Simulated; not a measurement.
Start of a relaxation of a bare Pt wire along [111], 13 atoms a period:

```yaml
crystal:
  lattice:
    - [16.00000, 0.00000, 0.00000]
    - [0.00000, 17.00000, 0.00000]
    - [0.00000, 0.00000, 6.87624]
  atoms:
    - { symbol: Pt, position: [0.34806, 0.41743, 0.00000] }
    - { symbol: Pt, position: [0.34806, 0.58257, 0.00000] }
    - { symbol: Pt, position: [0.39870, 0.50000, 0.33333] }
    - { symbol: Pt, position: [0.44935, 0.41743, 0.66667] }
    - { symbol: Pt, position: [0.44935, 0.58257, 0.66667] }
    - { symbol: Pt, position: [0.50000, 0.33487, 0.00000] }
    - { symbol: Pt, position: [0.50000, 0.50000, 0.00000] }
    - { symbol: Pt, position: [0.50000, 0.66513, 0.00000] }
    - { symbol: Pt, position: [0.55065, 0.41743, 0.33333] }
    - { symbol: Pt, position: [0.55065, 0.58257, 0.33333] }
    - { symbol: Pt, position: [0.60130, 0.50000, 0.66667] }
    - { symbol: Pt, position: [0.65194, 0.41743, 0.00000] }
    - { symbol: Pt, position: [0.65194, 0.58257, 0.00000] }
```

Calculation: PBE (plane waves to 420 eV, PAW). Mesh 1×1×10. No spin polarisation, so a magnetic state wasn't tested. It repeats along c; a and b span vacuum. An idealised model, cut from the bulk lattice. Values not marked SOC lack spin–orbit coupling. Fermi–Dirac width 0.05 eV. Atoms and the period are free.

Question: What does it relax into, and how much energy is released?

Answer: The free energy falls by 2.181 eV a period.

```yaml
crystal:
  lattice:
    - [16.00000, 0.00000, 0.00000]
    - [0.00000, 17.00000, 0.00000]
    - [0.00000, 0.00000, 6.31882]
  atoms:
    - { symbol: Pt, position: [0.35321, 0.42023, 0.00000] }
    - { symbol: Pt, position: [0.35321, 0.57977, 0.00000] }
    - { symbol: Pt, position: [0.39836, 0.50000, 0.33889] }
    - { symbol: Pt, position: [0.44918, 0.41716, 0.66112] }
    - { symbol: Pt, position: [0.44918, 0.58284, 0.66112] }
    - { symbol: Pt, position: [0.50000, 0.34047, 0.00000] }
    - { symbol: Pt, position: [0.50000, 0.50000, 0.00000] }
    - { symbol: Pt, position: [0.50000, 0.65953, 0.00000] }
    - { symbol: Pt, position: [0.55082, 0.41716, 0.33888] }
    - { symbol: Pt, position: [0.55082, 0.58284, 0.33888] }
    - { symbol: Pt, position: [0.60164, 0.50000, 0.66111] }
    - { symbol: Pt, position: [0.64679, 0.42023, 0.00000] }
    - { symbol: Pt, position: [0.64679, 0.57977, 0.00000] }
```
